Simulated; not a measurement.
CsPbI3: response to strain

The reference is CsPbI3 in the cubic perovskite structure (space group Pm-3m, No. 221).

```
CELL_PARAMETERS angstrom
      6.39047     0.00000     0.00000
      0.00000     6.39047     0.00000
      0.00000     0.00000     6.39047
ATOMIC_POSITIONS crystal
  Cs 0.00000 0.00000 0.00000
  Pb 0.50000 0.50000 0.50000
  I  0.00000 0.50000 0.50000
  I  0.50000 0.50000 0.00000
  I  0.50000 0.00000 0.50000
```

Cartesian axes are those of the cell as printed.

Strains are applied to the cell and any free atomic positions relax; under biaxial strain the out-of-plane vector relaxes too; under stress the whole cell relaxes.

Method: DFT with PBE, PAW potentials and a 420 eV plane-wave cutoff, no spin-orbit coupling.

Notes on the quantities. pressure: mean of the normal stresses, compression positive.

```tsv
case	band gap	pressure	gap character	volume per atom
base	1.48 eV	0.00 GPa	direct at R	52.20 Å³
biaxial strain +4.76 %, plane normal [001], relaxed out of plane	1.54 eV	-0.88 GPa	direct at A	?
biaxial strain −0.30 %, plane normal [110], relaxed out of plane	1.46 eV	0.05 GPa	direct at T	52.03 Å³
isotropic strain −2.87 %	1.20 eV	?	direct at R	47.83 Å³
isotropic strain +0.24 %	?	-0.10 GPa	direct at R	52.57 Å³
uniaxial strain ε_xx = −2.48 %	1.35 eV	0.42 GPa	direct at A	50.90 Å³
tensor shear ε_yz = −1.39 %	1.46 eV	0.00 GPa	direct at T	52.18 Å³
tensor shear ε_xz = −0.99 %	1.46 eV	0.00 GPa	direct at T	52.19 Å³
uniaxial stress, 1 GPa compression along z	1.35 eV	–	direct at A	51.19 Å³
```

### Question
Complete the table.

### Answer

- biaxial strain +4.76 %, plane normal [001], relaxed out of plane, volume per atom: 56.58 Å³
- isotropic strain −2.87 %, pressure: 1.57 GPa
- isotropic strain +0.24 %, band gap: 1.50 eV

Spin-orbit coupling, missing from the scalar runs, can matter with I and Pb. Beyond what the load breaks, stability against distortions was not tested. Many cubic perovskites are stable only at high temperature; tilts and polar distortions were not tested. This is not the structure that CsPbI3 has at room temperature and ambient pressure. k-point labels follow each cell's own Brillouin zone.
